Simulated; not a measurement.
**What x(Te) = 0.25, 6 atoms, Pm does to TiS2**

Start from TiS2 in the CdI2 type structure (space group P-3m1, No. 164; a = 3.410 Å, c = 5.742 Å; layered, stacked along the Cartesian z axis).

The other end (x = 1) is TiTe2 in the CdI2 type structure (space group P-3m1, No. 164; layered, stacked along the Cartesian z axis): 27.30 Å³/atom, gap zero.

Now apply this change: a fraction x = 0.25 of the S sites is given to Te, ordered in a cell of 6 atoms (starting symmetry Pm) and fully relaxed.

Method: r2SCAN+rVV10, without spin-orbit coupling, earlier PAW set. Γ-centred 8×14×8 mesh, Fermi–Dirac width 0.05 eV, for the changed cell.

The volume per atom increases by 2.456 Å³ (19.28 Å³ → 21.73 Å³) and the density rises by 0.85 g/cm³ (3.22 g/cm³ → 4.07 g/cm³). The shortest interatomic distance falls by 0.034 Å (2.420 Å → 2.386 Å) and the band gap becomes zero (base: 0.13 eV). The mixing energy comes out as 0.00 eV/atom (to 0.01 eV only: unlike meshes or grids) and the deviation of the volume from the linear (Vegard-type) interpolation comes out as +2.1 %. The mean first-shell distances comes out as S–Ti 2.414 Å (end compound 2.420 Å), Te–Ti 2.793 Å (end compound 2.766 Å).

Cost of the whole job for the changed cell (relaxation, final SCF and bands): around 28 core-minutes (rough).

These are small ordered cells, not random alloys; other orderings at the same x differ. Spin-orbit coupling, missing from the scalar runs, can matter with Te. No phonon test of stability was made. All final runs are without spin polarisation. The zero or small gap of TiS2 can change with the level of theory.
